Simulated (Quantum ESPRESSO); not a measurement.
## One base run on Mo₃S₄ (P1, 14 atoms in the cell) and variants with one or two settings moved

```yaml
crystal:
  lattice:
    - [4.64443, 2.68146, 3.66137]
    - [-4.64443, 2.68146, 3.66137]
    - [0.00000, -5.36293, 3.66137]
  atoms:
    - { symbol: Mo, position: [0.41204, 0.54864, 0.20517] }
    - { symbol: Mo, position: [0.60763, 0.44868, 0.79244] }
    - { symbol: Mo, position: [0.19302, 0.39506, 0.54058] }
    - { symbol: Mo, position: [0.79087, 0.60336, 0.43739] }
    - { symbol: Mo, position: [0.56009, 0.21339, 0.41988] }
    - { symbol: Mo, position: [0.45220, 0.77208, 0.60136] }
    - { symbol: S, position: [0.12632, 0.72761, 0.40222] }
    - { symbol: S, position: [0.86346, 0.25829, 0.60540] }
    - { symbol: S, position: [0.39986, 0.15554, 0.71503] }
    - { symbol: S, position: [0.61761, 0.87987, 0.27113] }
    - { symbol: S, position: [0.72031, 0.39052, 0.14079] }
    - { symbol: S, position: [0.26632, 0.60694, 0.86076] }
    - { symbol: S, position: [0.22227, 0.22488, 0.24730] }
    - { symbol: S, position: [0.76802, 0.77514, 0.76055] }
```

Base run A: PBEsol, GBRV 1.5 ultrasoft (PBESOL) pseudopotentials (Quantum ESPRESSO 7.5), self-consistent single point.

Its settings: ecutwfc = 40 Ry; ecutrho = 320 Ry; occupations = smearing; smearing = gauss; degauss = 0.0036749 Ry; potentials = {Mo: mo_pbesol_v1.uspp.F.UPF, S: s_pbesol_v1.4.uspp.F.UPF}; K_POINTS = automatic 3 3 3 0 0 0; conv_thr = 1e-09 Ry.

The starting cell comes from a database of computed structures (which also holds hypothetical and non-ambient phases and stackings), without a prior relaxation at this level. Its atoms were displaced at random from the sites of space group no. 148. Spin polarisation is off. In the base run, forces exceed 1 eV/Å.

ΔF is the free energy per atom less that of run A. A dash stands where there is no value to compare (another energy zero or no entropy term, no result, no spin, no clean gap, or a mesh too coarse for one). Absolute energies have different zeros for different potentials, functionals, Hubbard and dispersion terms and are not compared across them.

Run A gave: pressure (GPa) 0.41; largest force (eV/Å) 3.303; k-points 14.

Runs:
- B: K_POINTS: automatic 3 3 3 0 0 0 → automatic 3 3 3 1 1 1
- C: degauss: 0.0036749 Ry → 0.002205 Ry; K_POINTS: automatic 3 3 3 0 0 0 → automatic 4 4 4 0 0 0
- D: HUBBARD: default → atomic; U Mo-4d 8 eV [PBEsol+U]
- E: ecutwfc: 40 Ry → 24 Ry; ecutrho: 320 Ry → 192 Ry
- F: conv_thr: 1e-09 Ry → 7.3e-05 Ry
- G: degauss: 0.0036749 Ry → 0.011025 Ry
- H: pseudopotentials: {Mo: mo_pbesol_v1.uspp.F.UPF, S: s_pbesol_v1.4.uspp.F.UPF} → {Mo: mo_lda_v1.uspp.F.UPF, S: s_lda_v1.4.uspp.F.UPF} [LDA (PZ)]
- I: diago_full_acc: default → true
- J: pseudopotentials: {Mo: mo_pbesol_v1.uspp.F.UPF, S: s_pbesol_v1.4.uspp.F.UPF} → {Mo: mo_pbe_v1.uspp.F.UPF, S: s_pbe_v1.4.uspp.F.UPF}; input_dft: default → vdw-df2-b86r [rev-vdW-DF2]
- K: startingwfc: default → atomic
- L: ecutwfc: 40 Ry → 80 Ry; ecutrho: 320 Ry → default; pseudopotentials: {Mo: mo_pbesol_v1.uspp.F.UPF, S: s_pbesol_v1.4.uspp.F.UPF} → {Mo: Mo.upf, S: S.upf}

Problem. What does run D change against A?

Solution. The pressure goes from 0.41 to -4.97 GPa and the largest force goes from 3.303 to 2.747 eV/Å.

Problem. What does run G change against A?

Solution. The free energy goes down by 2.5 meV/atom, the pressure hardly changes (0.41 to 0.46 GPa) and the largest force goes from 3.303 to 3.331 eV/Å.

```json
[
 {"run": "A", "ΔF (meV/atom)": "0.00", "pressure (GPa)": "0.41", "largest force (eV/Å)": "3.303", "k-points": "14"},
 {"run": "B", "ΔF (meV/atom)": "1.64", "pressure (GPa)": "0.47", "largest force (eV/Å)": "3.288", "k-points": "14"},
 {"run": "C", "ΔF (meV/atom)": "0.53", "pressure (GPa)": "0.44", "largest force (eV/Å)": "3.307", "k-points": "36"},
 {"run": "D", "ΔF (meV/atom)": "–", "pressure (GPa)": "-4.97", "largest force (eV/Å)": "2.747", "k-points": "14"},
 {"run": "E", "ΔF (meV/atom)": "91.5", "pressure (GPa)": "-1.91", "largest force (eV/Å)": "3.316", "k-points": "14"},
 {"run": "F", "ΔF (meV/atom)": "0.01", "pressure (GPa)": "0.41", "largest force (eV/Å)": "3.302", "k-points": "14"},
 {"run": "G", "ΔF (meV/atom)": "-2.5", "pressure (GPa)": "0.46", "largest force (eV/Å)": "3.331", "k-points": "14"},
 {"run": "H", "ΔF (meV/atom)": "–", "pressure (GPa)": "-2.09", "largest force (eV/Å)": "3.135", "k-points": "14"},
 {"run": "I", "ΔF (meV/atom)": "0.00", "pressure (GPa)": "0.41", "largest force (eV/Å)": "3.303", "k-points": "14"},
 {"run": "J", "ΔF (meV/atom)": "–", "pressure (GPa)": "3.64", "largest force (eV/Å)": "3.759", "k-points": "14"},
 {"run": "K", "ΔF (meV/atom)": "0.00", "pressure (GPa)": "0.41", "largest force (eV/Å)": "3.303", "k-points": "14"},
 {"run": "L", "ΔF (meV/atom)": "–", "pressure (GPa)": "0.74", "largest force (eV/Å)": "3.338", "k-points": "14"}
]
```
